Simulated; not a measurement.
TiGeO3, response to strain

The parent structure is TiGeO3 (space group R-3, No. 148; a cell from a computed database, its experimental status unchecked; layered, stacked along the Cartesian z axis).

```
TiGeO3
1.0
    2.48852     1.43675     6.58279
   -2.48852     1.43675     6.58279
    0.00000    -2.87350     6.58279
Ti Ge O
2 2 6
Cartesian
  0.00000   0.00000   3.40996
  0.00000   0.00000  16.33842
  0.00000   0.00000   7.84192
  0.00000   0.00000  11.90646
  1.69890   0.00891   8.81238
 -1.69890  -0.00891  10.93600
 -0.84173  -1.47575   8.81238
  0.84173   1.47575  10.93600
 -0.85717   1.46684   8.81238
  0.85717  -1.46684  10.93600
```

Cartesian axes are those of the cell as printed.

Strains are applied to the cell and any free atomic positions relax; under biaxial strain the out-of-plane vector relaxes too.

Computed with plane-wave PAW DFT at the PBEsol level (unnamed code 420 eV), spin-orbit coupling left out. The biaxial runs use another choice of primitive vectors than the printed cell, so the k-point of the conduction-band minimum reads differently there, though it is the same point in all four cases.

```json
[
 {"case": "base", "band gap": "1.13 eV", "shortest interatomic distance": "1.898 Å", "gap character": "indirect, Γ → k = (0.125, 1/4, -1/4) in the run's primitive reciprocal basis", "hole mass": "–"},
 {"case": "biaxial strain +0.72 %, plane normal [001], relaxed out of plane", "band gap": "1.18 eV", "shortest interatomic distance": "1.902 Å", "gap character": "indirect, Γ → k = (0.125, -3/8, 1/4) in the run's primitive reciprocal basis", "hole mass": "0.88 mₑ out of plane, 0.53 mₑ in plane (at Γ)"},
 {"case": "biaxial strain +2.86 %, plane normal [001], relaxed out of plane", "band gap": "1.33 eV", "shortest interatomic distance": "1.906 Å", "gap character": "indirect, Γ → k = (0.125, -3/8, 1/4) in the run's primitive reciprocal basis", "hole mass": "1.1 mₑ out of plane, 0.57 mₑ in plane (at Γ)"},
 {"case": "uniaxial strain ε_zz = −0.35 %", "band gap": "1.13 eV", "shortest interatomic distance": "1.898 Å", "gap character": "indirect, Γ → k = (0.125, 1/4, -1/4) in the run's primitive reciprocal basis", "hole mass": "[?]"}
]
```

### Question
What belongs in the blanks?

### Answer

- uniaxial strain ε_zz = −0.35 %, hole mass: 0.84 mₑ along z, 0.51 mₑ across (at Γ)

Effective masses come from finite differences of ±0.01 Å⁻¹. No phonon test of stability was made. All final runs are without spin polarisation. No dispersion term is included in the PBEsol runs.
